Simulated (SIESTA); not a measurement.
SIESTA run on NiSi₂ (I4mm, 3 atoms in the cell): self-consistent single point.

Method: SIESTA with GGA PBE, numerical atomic orbitals TZDP, PseudoDojo PBE standard norm-conserving potentials (rewritten from UPF to PSML).

The change in words: lattice scaled by 0.98; PAO.BasisSize: DZP → TZDP. Reference geometry:
```yaml
crystal:
  lattice:
    - [0.00000, 2.69688, 2.69688]
    - [2.69688, 0.00000, 2.69688]
    - [2.69688, 2.69688, 0.00000]
  atoms:
    - { symbol: Si, position: [0.25000, 0.25000, 0.25000] }
    - { symbol: Si, position: [0.75000, 0.75000, 0.75000] }
    - { symbol: Ni, position: [0.00927, 0.00927, 0.99073] }
```

Reference input (self-consistent single point, DFT, GGA PBE, numerical atomic orbitals DZP, PseudoDojo PBE standard norm-conserving potentials (rewritten from UPF to PSML)): XC.functional = GGA; XC.authors = PBE; potentials = PseudoDojo PBE standard; PAO.BasisSize = DZP; PAO.EnergyShift = 0.01 Ry; MeshCutoff = 400 Ry; kgrid.MonkhorstPack = 4 4 4; OccupationFunction = MP; OccupationMPOrder = 0; ElectronicTemperature = 100 meV; MaxSCFIterations = 150; SCF.Mixer.Method = Broyden. This run's input differs from it in these lines:

```diff
@@ -12,5 +12,5 @@
 %block LatticeVectors
-     0.000000000    5.096374040    5.096374040
-     5.096374040    0.000000000    5.096374040
-     5.096374040    5.096374040    0.000000000
+     0.000000000    4.994445992    4.994445992
+     4.994445992    0.000000000    4.994445992
+     4.994445992    4.994445992    0.000000000
 %endblock LatticeVectors
@@ -18,5 +18,5 @@
 %block AtomicCoordinatesAndAtomicSpecies
-     1.348442500    1.348442500    1.348442500  1
-     4.045327500    4.045327500    4.045327500  1
-     0.000000000    0.000000000    0.050000248  2
+     1.321473500    1.321473500    1.321473500  1
+     3.964420500    3.964420500    3.964420500  1
+    -0.000000000   -0.000000000    0.049000237  2
 %endblock AtomicCoordinatesAndAtomicSpecies
@@ -25,3 +25,3 @@
 XC.authors                   PBE
-PAO.BasisSize                DZP
+PAO.BasisSize                TZDP
 PAO.EnergyShift              0.01 Ry
```

Output (repeated stretches shortened):

```
reinit: Reading from file input.fdf

reinit: System Name: NiSi2
reinit: System Label: siesta

[...]

POLgen: Polarization orbital for state 3p
Split-norm parameter is too small, (degenerate 2nd zeta):   0.150000
stopping program

Stopping Program from Node:    0
Stopping Program from Node:    0
```

The program stopped before any SCF iteration, while it generated the basis of Si: TZDP asks for a second zeta of the d polarization orbital, which came out degenerate at the split norm of 0.15. DZP has only one such zeta. The orbitals are made for the free atom, so the smaller lattice plays no part. 

The starting cell has typed, rounded lattice constants, without a prior relaxation at this level. Its lattice was rescaled by up to half a per cent. One atom was moved a little off its site on purpose. For this run, on top of that: lattice scaled by 0.98.
